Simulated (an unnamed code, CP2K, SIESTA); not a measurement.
LiTaF₆ (R-3, 8 atoms in the cell) computed with different codes at matched settings

Band-structure calculation.

```
LiTaF6
1.0
    2.58467     1.49226     4.52600
   -2.58467     1.49226     4.52600
    0.00000    -2.98452     4.52600
Li Ta F
1 1 6
Direct
  0.50000   0.50000   0.50000
  0.00000   0.00000   0.00000
  0.64967   0.24539   0.86097
  0.35033   0.75461   0.13903
  0.86097   0.64967   0.24539
  0.13903   0.35033   0.75461
  0.24539   0.86097   0.64967
  0.75461   0.13903   0.35033
```

Shared settings, as the unnamed code writes them: kpoints.mp_grid.grid = 6 6 6; scf.occupations.method = fixed. Potentials and cutoffs stand in the table.

```tsv
code	model	gap along the path (eV)	smallest direct gap (eV)	cutoff
SIESTA	GGA PBEsol, numerical atomic orbitals DZP, PseudoDojo PBEsol standard norm-conserving potentials (rewritten from UPF to PSML)	6.12	6.18	grid 400 Ry
CP2K	PBEsol, GPW, DZVP-MOLOPT-SR-GTH basis, GTH-PBE potentials (GTH_POTENTIALS)	6.39	6.46	grid 550 Ry
unnamed code	PBEsol, PAW files made with PBE	6.45	6.52	default
```

On the unnamed code's run: spin-orbit coupling is off. Its 6.45 eV is the gap on the 6 × 6 × 6 mesh, and its band path covers only Γ–L–B1, while SIESTA and CP2K follow a longer path that also passes through Z, X, F and P.

The spread over the programs that give each value: gap along the path within 0.33 eV; smallest direct gap within 0.34 eV.

SIESTA and CP2K use small atom-centred bases, whose incompleteness enters pressures, forces and empty levels differently from a plane-wave cutoff.

The starting cell comes from a database of computed structures (which also holds hypothetical and non-ambient phases and stackings), without a prior relaxation at this level.

Left out of this page: Quantum ESPRESSO (not drawn, or without a comparable value).

Keys are those of the unnamed code.
